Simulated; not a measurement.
Stackings of PbI2 on PbI2

Shifts are of the upper layer in fractions of its own cell; each row is held in its registry by symmetry or ends near it. The vacuum step is the top level less the bottom one. Sheets (PbI2 octahedral (1T)).

Calculation: PBE+D3(BJ) (plane waves to 420 eV, PAW). No spin–orbit coupling; with elements this heavy it can move edges by tenths of an eV. A dipole correction is on.

| registry and contact | space group | spacing (Å) | energy over the lowest (meV/Å²) | vacuum step (eV) | PBE gap (eV) |
|---|---|---|---|---|---|
| antiparallel, shifted by (1/3,2/3); facing atoms over hollows or bridges | P3m1 | [?] | 0.1 | 0.00 | 2.46 |
| parallel, no shift; facing atoms over hollows or bridges | P-3m1 | 3.21 | 0.0 | 0.00 | 2.45 |
| parallel, shifted by (1/3,2/3); facing atoms over hollows or bridges | P-3m1 | 3.29 | 0.3 | 0.00 | 2.47 |
| parallel, shifted by (2/3,1/3); facing I atop I | P-3m1 | 4.07 | 4.7 | 0.00 | 2.44 |

Task: Fill in the missing entries.

Result: 
- antiparallel, shifted by (1/3,2/3); facing atoms over hollows or bridges, spacing (Å): 3.25
